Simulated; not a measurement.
Input and band report of a polarisation-reversal run (PBE). Another polymorph of this substance is known too; which is more stable was not tested here. The cell is clamped and the switching is periodic in it; domain walls, strain relief and fields are absent. Other reversal paths can lie lower, and the path does not show that the crystal can be switched.

Input:
```yaml
crystal:
  lattice:
    - [3.2183864363, 0.0, 0.0]
    - [-1.6091932181, 2.787204413, 0.0]
    - [0.0, 0.0, 5.2431631991]
  atoms:
    - { symbol: Ga, position: [0.6666666667, 0.3333333333, 0.0009630181] }
    - { symbol: Ga, position: [0.3333333333, 0.6666666667, 0.5009630181] }
    - { symbol: N, position: [0.6666666667, 0.3333333333, 0.6242369819] }
    - { symbol: N, position: [0.3333333333, 0.6666666667, 0.1242369819] }
kpoints:
  mp_grid: { grid: [9, 9, 5] }
hamiltonian:
  xc: pbe
  pseudopotentials: { kind: paw }
scf:
  occupations: { method: fixed }
neb:
  images: 7
  f_tol: 0.02
  max_iterations: 150
  final_atoms:
    - { symbol: Ga, position: [0.666666666667, 0.333333333333, 0.1242369819] }
    - { symbol: Ga, position: [0.333333333333, 0.666666666667, 0.6242369819] }
    - { symbol: N, position: [0.666666666667, 0.333333333333, 0.5009630181] }
    - { symbol: N, position: [0.333333333333, 0.666666666667, 0.0009630181] }
checkpoint:
  write: run
```

```
--- NEB band (9 images, 2 band iterations, 233 SCF iterations) ---
  forward barrier  = 1.061052 eV
  backward barrier = 1.061052 eV
  climbing image's point = a first-order saddle point (lowest curvatures found: -9.84 and 1.47 eV/Å²)
  energies are F+E_penalty+E_count in eV, relative to image 0
  image     s (Å)  Δ vs image 0  max|band force component| (eV/Å)
      0    0.0000      0.000000                                 —
      1    0.1616      0.208775                          6.196e-9
      2    0.3232      0.603059                          3.297e-9
      3    0.4848      0.934613                          1.001e-8
  *   4    0.6463      1.061052                          1.182e-6
      5    0.8079      0.934613                          1.357e-8
      6    0.9695      0.603059                          1.856e-8
      7    1.1311      0.208775                          2.832e-9
      8    1.2927     -0.000000                                 —
```

Cost: very roughly 7 core-minutes.

The program is a quantum-chemistry and plane-wave code.
